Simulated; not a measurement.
Consider C in the diamond structure (space group Fd-3m, No. 227; a = 3.572 Å). Axes: x, y, z lie along the cube axes.

Method: PBE, PAW, 420 eV (spin-orbit coupling left out), earlier PAW set.

Base values:

| Property | Value |
|---|---|
| Smallest direct gap | 5.58 eV |
| Shortest interatomic distance | 1.547 Å |

Now apply this change: tensor shear ε_xy = +0.96 % (engineering shear γ = 0.0192); the atoms relax in the strained cell.

Q: Predict the new smallest direct gap.

A: The smallest direct gap drops by 0.295 eV (5.58 eV → 5.29 eV).

Q: What happens to the energy relative to the base?

A: The energy increases by 3.7 meV/atom.

Q: What happens to the stress?

A: The stress (xx, yy, zz, yz, xz, xy; compression positive) is (0.25, 0.25, 0.03, 0.00, 0.00, -10.70) GPa.

Q: Predict the new shortest interatomic distance.

A: The shortest interatomic distance decreases by 0.0091 Å to 1.537 Å.

No phonon test of stability was made.
